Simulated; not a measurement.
```
CELL_PARAMETERS angstrom
      0.00485    -5.67878     0.00019
     -4.59804     2.84349    -5.02119
      4.62350     2.83564    -5.04886
ATOMIC_POSITIONS crystal
  Si 0.20790 0.18437 0.53501
  Si 0.71591 0.69277 0.04499
  Ge 0.26944 0.28633 0.93788
  Si 0.76938 0.79433 0.43273
  Ge 0.21278 0.54335 0.19070
  Ge 0.70515 0.03279 0.68306
  Si 0.26355 0.93788 0.29135
  Ge 0.76280 0.44294 0.78317
  N  0.06783 0.97647 0.40534
  N  0.57479 0.48739 0.91372
  N  0.57944 0.66113 0.22874
  N  0.07091 0.14664 0.72062
  N  0.05912 0.40007 0.97710
  N  0.55487 0.89477 0.46476
  N  0.55265 0.22443 0.64551
  N  0.06136 0.73352 0.15927
  O  0.66876 0.89014 0.90460
  O  0.16661 0.38712 0.40463
  O  0.87583 0.66008 0.63438
  O  0.37545 0.13805 0.15699
```

Methods: PBE (plane waves to 420 eV, PAW); PBE with spin-orbit coupling (plane waves to 420 eV, PAW); HSE06 (plane waves to 420 eV, PAW). Geometries and values that name no level are of the first. Values not marked SOC have no spin–orbit coupling; PBE gaps are too small against experiment. Its k-point mesh 5×4×4, Fermi–Dirac width 0.01 eV. HSE06 ran on meshes of its own (3×3×3); its edges and gaps are taken over the mesh and over extra points off it, mostly where PBE has its edges.

Question: Give the composition and order of this alloy cell, and its volume, bond lengths and gap.

Answer: A 20-atom cell of (Si,Ge)2N2O started in the sinoite (Si2N2O type) structure, site fractions Si 0.500, Ge 0.500, short-range order -0.14 in the first shell of the mixed sites (0 is random, a negative value favours unlike neighbours), space group P1 at the end.
- volume per atom = 13.18 Å³
- N–Si bonds = 1.746 Å on average, from 1.734 to 1.762 (12)
- Ge–N bonds = 1.840 Å on average, from 1.832 to 1.853 (12)
- O–Si bonds = 1.639 Å on average, from 1.637 to 1.641 (4)
- Ge–O bonds = 1.780 Å on average, from 1.777 to 1.784 (4)
- PBE gap over the mesh and listed points off it = 3.57 eV
- HSE06 gap (3×3×3 mesh) = 5.13 eV
- PBE+SOC gap over the mesh and listed points off it = 3.58 eV
